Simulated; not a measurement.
Output of an unnamed-code run (abridged):

```
WARN the atoms were moved onto the symmetric positions of the space group found under crystal.symmetry.tolerance 1.0e-5 (fractional …
WARN dft: RAYON_NUM_THREADS=1 ignored (pool sized by the plan → 1); use --threads N
Pseudopotentials: kind: paw
Pseudopotential: Ti, paw, valence charge 12
Pseudopotential: O, paw, valence charge 6
Crystal: 12 atoms, lattice volume = 305.875 Å³
Basis set: ecut = 420 eV, 5941 PW (Γ), exchange–correlation on 64×40×320 points (8 copies of the dense FFT grid, shifted against one another)
Bands: 60, of which v1, the nominal top of the filled ones, is band 48 counted from 1 (47 counted from 0)
Symmetry: 4 space group operations
Space group: Pmn21 (ITA 31), of the structure as read, at distance tolerance 6.7e-5 Å
k-points: 12 of 28 (time reversal used)
Initial density: superposition of atomic densities (neutral atoms: chi_scale 0, normalization atom), corrected by the library's trained network
Initial wavefunctions: pseudopotential atomic-orbital guess
Eigensolver: davidson
Functional: x = pbe(κ = 0.804, μ = 0.2195149727645171), c = pbe(β = 0.06672455060314922)
SCF iter   1: F=—  HF=-14552.205400 eV  |F-HF|=—  |Δ(HF+E_count)|=         —  Δρ=2.91e-3  dr2=1.72e-2  ethr=1.77e-3  ⟨swp⟩=6.8  Hψ=3051  notcnv=0
all-band conjugate gradients solve this SCF's bands
preconditioner: auto → Resta (q_TF=auto, 2.249 Å⁻¹)
SCF iter   2: F=—  HF=-14552.206882 eV  |F-HF|=—  |Δ(HF+E_count)|=   1.48e-3  Δρ=1.81e-3  dr2=6.16e-3  ethr=1.79e-5  ⟨swp⟩=2.5  Hψ=1406  notcnv=0  defer=53
SCF iter   3: F=—  HF=-14552.207809 eV  |F-HF|=—  |Δ(HF+E_count)|=   9.26e-4  Δρ=1.07e-3  dr2=3.43e-3  ethr=6.42e-6  ⟨swp⟩=2.0  Hψ=1080  notcnv=0  defer=53
SCF iter   4: F=—  HF=-14552.208401 eV  |F-HF|=—  |Δ(HF+E_count)|=   5.92e-4  Δρ=4.96e-4  dr2=9.17e-4  ethr=3.57e-6  ⟨swp⟩=2.0  Hψ=974  notcnv=0  defer=53
SCF iter   5: F=—  HF=-14552.208383 eV  |F-HF|=—  |Δ(HF+E_count)|=   1.82e-5  Δρ=1.51e-4  dr2=5.12e-5  ethr=9.55e-7  ⟨swp⟩=2.2  Hψ=859  notcnv=0  defer=53
SCF iter   6: F=—  HF=-14552.208341 eV  |F-HF|=—  |Δ(HF+E_count)|=   4.14e-5  Δρ=7.48e-5  dr2=2.07e-5  ethr=5.33e-8  ⟨swp⟩=2.1  Hψ=1024  notcnv=0  defer=51
SCF iter   7: F=—  HF=-14552.208345 eV  |F-HF|=—  |Δ(HF+E_count)|=   3.80e-6  Δρ=2.57e-5  dr2=2.29e-6  ethr=2.16e-8  ⟨swp⟩=2.0  Hψ=931  notcnv=0  defer=51
SCF iter   8: F=—  HF=-14552.208346 eV  |F-HF|=—  |Δ(HF+E_count)|=   8.25e-7  Δρ=1.40e-5  dr2=4.37e-7  ethr=2.39e-9  ⟨swp⟩=2.0  Hψ=956  notcnv=0  defer=51
SCF iter   9: F=-14552.208346 eV  HF=-14552.208346 eV  |F-HF|=5.05e-8  |Δ(HF+E_count)|=   5.21e-7  Δρ=4.54e-6  dr2=6.46e-8  ethr=1.04e-10  ⟨swp⟩=11.3  Hψ=3102  notcnv=0
SCF 1 converged in 9 iterations: F = -14552.208346 eV  dr2 = 6.46e-8
SCF converged after 9 iterations
Free energy (F): -14552.208346 eV
Harris-Foulkes:  -14552.208346 eV  (|F-HF|=5.05e-8)
Internal energy: -14552.208346 eV  (E = F + TS)
E sigma→0 (E₀):  -14552.208346 eV
Fermi energy:    0.352721 eV
--- Per-component energies (eV) ---
  E_band       = -1687.185271
  E_kinetic    = 2486.804959
  E_local      = -88778.793763  (includes V_loc(G=0)·N_el)
  E_nonlocal   = 394.983424
  E_hartree    = 43202.784641
  E_xc         = -982.735852
  E_vxc        = -1244.208143  (∫ρ·V_xc dr)
  E_paw        = -5443.758319  (= ΣΔE_a)
  E_vpaw       = -951.526508  (= ΣTr[D̂ρ^β])
  E_aug_tail   = 0.020184  (compensation charges beyond the density's cutoff)
  E_ewald      = 34568.486380
  E_smearing   = -0.000000  (= −TS)
  E_closure    = 0.000000  (closes the sum)
  Σ components = -14552.208346   (vs F -14552.208346, Δ=0.00e0)
--- Forces (eV/Å), atoms counted from 1 ---
  atom   1  Ti    -0.17684640    -0.00000000    -0.05595780
  atom   2  Ti    -3.69947172     0.00000000    -0.76638463
  atom   3  O      1.99618307    -0.00000000     0.63080656
  atom   4  O      0.60032526     0.00000000    -0.48652001
  atom   5  O      0.03859684    -0.00000000    -0.03223499
  atom   6  O      1.24119359     0.00000000     0.01002829
  atom   7  Ti    -3.69947172     0.00000000     0.76638463
  atom   8  Ti    -0.17684640    -0.00000000     0.05595780
  atom   9  O      0.03859684    -0.00000000     0.03223499
  atom  10  O      1.24119359     0.00000000    -0.01002829
  atom  11  O      1.99618307    -0.00000000    -0.63080656
  atom  12  O      0.60032526     0.00000000     0.48652001
  max |Σ_I F_I| component: 3.87e-5 eV/Å
--- Stress (GPa, compression-positive) ---
        0.423259       0.000000      -0.000000
        0.000000      -0.925740       0.000000
       -0.000000       0.000000       0.984023
  P = ⅓ Tr σ = 0.1605 GPa (1.605 kbar)
  The stress holds the Pulay correction. Without it, at fixed plane waves, as pw.x and ABINIT print it: P = -0.1446 GPa
--- Band table (eV; the first three rows and the last of 12) ---
  k-point 0: bands = ["-57.3946", "-57.3855", "-57.1294", "-57.1294", "-33.7042", "-33.7036", "-33.5930", "-33.5921", "-33.5179", "-33.4996", "-33.4841", "-33.4839", "-33.3403", "-33.3398", "-33.1297", "-33.1297", "-18.6415", "-18.1046", "-17.5511", [...]
  k-point 1: bands = ["-57.3862", "-57.3780", "-57.1216", "-57.1216", "-33.6829", "-33.6812", "-33.6195", "-33.6032", "-33.5758", "-33.5749", "-33.4775", "-33.4767", "-33.3212", "-33.3210", "-33.2199", "-33.2197", "-18.4420", "-17.9473", "-17.4544", [...]
  k-point 2: bands = ["-57.3670", "-57.3613", "-57.1039", "-57.1039", "-33.8110", "-33.8013", "-33.6296", "-33.6286", "-33.5705", "-33.5684", "-33.4660", "-33.4655", "-33.4149", "-33.4137", "-33.2778", "-33.2778", "-17.9726", "-17.6680", "-17.3940", [...]
  k-point 11: bands = ["-57.3496", "-57.3496", "-57.0897", "-57.0897", "-33.9606", "-33.9606", "-33.6079", "-33.6079", "-33.5729", "-33.5729", "-33.5328", "-33.5328", "-33.4587", "-33.4587", "-33.2429", "-33.2429", "-17.6545", "-17.6545", [...]
```

The structure:

```xyz
12
Lattice="4.5762 0.0000 0.0000 0.0000 2.9511 0.0000 0.0000 0.0000 22.6490" Properties=species:S:1:pos:R:3 pbc="T T T"
Ti     0.0000     0.0000    10.1804
Ti     2.2881     1.4756     7.8923
O      1.3958     0.0000     7.0000
O      0.8924     1.4756     9.2881
O      3.6839     1.4756    11.0728
O      3.1805     0.0000     8.7847
Ti     0.0000     0.0000    14.7567
Ti     2.2881     1.4756    12.4685
O      1.3958     0.0000    11.5762
O      0.8924     1.4756    13.8643
O      3.6839     1.4756    15.6490
O      3.1805     0.0000    13.3609
```

**Question.** Write an input that gives this output.

**Answer.** Other spellings and defaults could give the same log, and not every line can be read from it. The input that was run (DFT, PBE, plane waves, default PAW files):

Unnamed-code input:
```yaml
crystal:
  lattice:
    - [4.576230, 0.000000, 0.000000]
    - [0.000000, 2.951120, 0.000000]
    - [0.000000, 0.000000, 22.648999]
  atoms:
    - { symbol: Ti, position_ang: [0.000000, 0.000000, 10.180408] }
    - { symbol: Ti, position_ang: [2.288115, 1.475560, 7.892315] }
    - { symbol: O, position_ang: [1.395750, 0.000000, 6.999990] }
    - { symbol: O, position_ang: [0.892365, 1.475560, 9.288105] }
    - { symbol: O, position_ang: [3.683865, 1.475560, 11.072801] }
    - { symbol: O, position_ang: [3.180480, 0.000000, 8.784686] }
    - { symbol: Ti, position_ang: [0.000000, 0.000000, 14.756684] }
    - { symbol: Ti, position_ang: [2.288115, 1.475560, 12.468500] }
    - { symbol: O, position_ang: [1.395750, 0.000000, 11.576198] }
    - { symbol: O, position_ang: [0.892365, 1.475560, 13.864313] }
    - { symbol: O, position_ang: [3.683865, 1.475560, 15.649009] }
    - { symbol: O, position_ang: [3.180480, 0.000000, 13.360894] }
basis:
  ecutwfc: 420.0
kpoints:
  mp_grid:
    grid: [4, 7, 1]
hamiltonian:
  xc: pbe
  pseudopotentials:
    kind: paw
scf:
  occupations:
    method: fermi_dirac
    width: 0.05
output:
  forces: true
  eigenvalues: true
  stress: true
```

The starting cell has typed, rounded lattice constants, without a prior relaxation at this level. The slab is cut from that crystal, and its faces are unrelaxed. Its lattice was rescaled by up to half a per cent. Spin polarisation is off, though cut faces can carry moments; a gap of a slab can lie between surface states. Forces in this geometry exceed 1 eV/Å.

The unnamed code is a quantum-chemistry and plane-wave program.
